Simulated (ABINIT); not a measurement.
ABINIT 10.0.3, DFT, PBE, plane waves, JTH v2.0 PBE PAW: wurtzite ZnO (Zn4O4), 8 atoms. Basis and mesh were picked for this test and aren't claimed converged.

```text
pseudos "Zn.GGA_PBE-JTH.xml, O.GGA_PBE-JTH.xml"
acell 3*1.0 Angstrom
rprim
   6.5000000000    0.0000000000    0.0000000000
  -1.6250000000    2.8145830000    0.0000000000
   0.0000000000    0.0000000000    5.2070000000
natom 8
ntypat 2
znucl 30 8
typat
1 1 1 1 2 2 2 2
xred
   0.0000000000    0.0000000000    0.0000000000
   0.1666670000    0.6666670000    0.5000000000
   0.5000000000    0.0000000000    0.0000000000
   0.6666670000    0.6666670000    0.5000000000
   0.1666670000    0.6666670000    0.1201420000
   0.0000000000    0.0000000000    0.6201420000
   0.6666670000    0.6666670000    0.1201420000
   0.5000000000    0.0000000000    0.6201420000
ecut 22.0
pawecutdg 44.0
pawovlp -1
nband 40
ngkpt 6 6 6
nshiftk 1
shiftk 0 0 0
nstep 100
tolvrs 1e-09
chkprim 0
chksymtnons 0
chksymbreak 0
occopt 7
tsmear 0.002
diemac 12
prtwf 0
prtden 0
prteig 0
prtebands 0
timopt -2
paral_kgb 1
np_spkpt 64
npband 1
npfft 1
bandpp 40
wfoptalg 114
```

The program reports k-points after symmetry: 64, bands: 40, symmetry operations: 8.

Machine: one whole node, AMD EPYC (Zen 5), 96 cores on 1 socket, no SMT, 12 L3 cache groups.

Times are wall-clock medians of two to five runs, from launch to exit, with nothing else on the machine. Unless noted, each process is bound to its own block of adjacent cores. The build: conda-forge: MPICH, OpenBLAS, FFTW3, no OpenMP, no ScaLAPACK; another build can shift the numbers. Scratch files lie in a memory file system.

Started as
```bash
OMP_NUM_THREADS=1 mpirun -np 64 abinit run.abi
```
(64 ranks, paral_kgb = 1, np_spkpt = 64, npband = 1, npfft = 1, bandpp = 40, wfoptalg = 114) it takes 10 s and 11 SCF iterations.

Estimate the wall time with paral_kgb = 0, wfoptalg = 10 (default).

About 28 s (2 runs within 1 %): 2.8× as long. The largest move is in solving the bands at each k-point (vtowfk): 6.0 s to 15 s. What the program resolved moves too: wfoptalg from 114 to 10. SCF iterations go from 11 to 47. Change in the result: energy under 0.001 meV/atom, forces (largest component) 0.0023 meV/Å, pressure under 0.001 GPa.
